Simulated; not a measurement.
# What uniaxial strain ε_yy = +4.18 % does to Sn

Consider Sn (space group I4_1/amd, No. 141; a = 5.950 Å, c = 3.214 Å; relaxed with 0.1 eV smearing). Axes: x, y, z lie along a, b, c of the conventional cell.

One thing is altered: the cell is stretched by 4.18 % along y with no lateral relaxation, atoms relaxed at fixed cell.

Calculations: PBE (PAW, spin-orbit coupling left out), earlier PAW set. Settings: 20×20×20 k-points, 0.1 eV Fermi–Dirac smearing.

| quantity | base | changed | shift |
|---|---|---|---|
| space group | I4_1/amd (No. 141) | Imma (No. 74) | – |
| shortest interatomic distance | 3.081 Å | 3.143 Å | +0.062 Å |
| energy relative to the base (free energy F) | 0 meV/atom | +9.2 meV/atom | +9.2 meV/atom |
| pressure (mean of the normal stresses, compression positive) | 0.0 GPa | -1.7 GPa | -1.7 GPa |
| band gap | zero | zero | – |
| largest internal atomic displacement | – | 0.140 Å | – |
| stress (xx, yy, zz, yz, xz, xy; compression positive) | – | (-1.8, -2.5, -0.9, 0.0, 0.0, 0.0) GPa | – |

Final structure:

```xyz
2
Lattice="-2.9748 3.0991 1.6068 2.9748 -3.0991 1.6068 2.9748 3.0991 -1.6068" Properties=species:S:1:pos:R:3 pbc="T T T"
Sn     0.0000     3.0991     0.6637
Sn     0.0000     0.0000     0.1397
```

Cost of the whole job for the changed cell (relaxation, final SCF and bands): roughly 8 core-minutes.

Whether these cells are dynamically stable was not tested.
